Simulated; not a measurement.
## CdGeAs2 under a change: tensor shear ε_xz = +1.20 %

Take CdGeAs2 in the chalcopyrite structure (space group I-42d, No. 122; a = 5.9420 Å, c = 11.3119 Å) as the base. Axes: x, y, z lie along a, b, c of the conventional cell.

Now apply this change: tensor shear ε_xz = +1.20 % (engineering shear γ = 0.0240), atoms relaxed at fixed cell.

Method: plane-wave PAW DFT at the PBEsol level (unnamed code 420 eV), no spin-orbit coupling. Settings: 8×8×8 k-points, 0.05 eV Fermi–Dirac smearing.

```tsv
quantity	base	changed	shift
space group	I-42d (No. 122)	C2 (No. 5)	–
shortest interatomic distance	2.447 Å	2.439 Å	-0.008 Å
energy relative to the base (free energy F)	0 meV/atom	+1.7 meV/atom	+1.7 meV/atom
pressure (mean of the normal stresses, compression positive)	0.0 kbar	0.1 kbar	+0.1 kbar
band gap (uncertain: in both cells the highest filled level found lies off Γ, which may mean inverted bands; the k-points near Γ are coarse, so the small shift may not be real)	0.13 eV	0.10 eV	-0.03 eV
largest internal atomic displacement	–	0.021 Å	–
stress (xx, yy, zz, yz, xz, xy; compression positive)	–	(0.01, 0.00, 0.01, 0.00, -0.94, 0.00) GPa	–
```

The changed cell carries an imposed strain; the base is relaxed. Whether either cell is dynamically stable was not tested. The zero or small gap of CdGeAs2 can change with the level of theory.
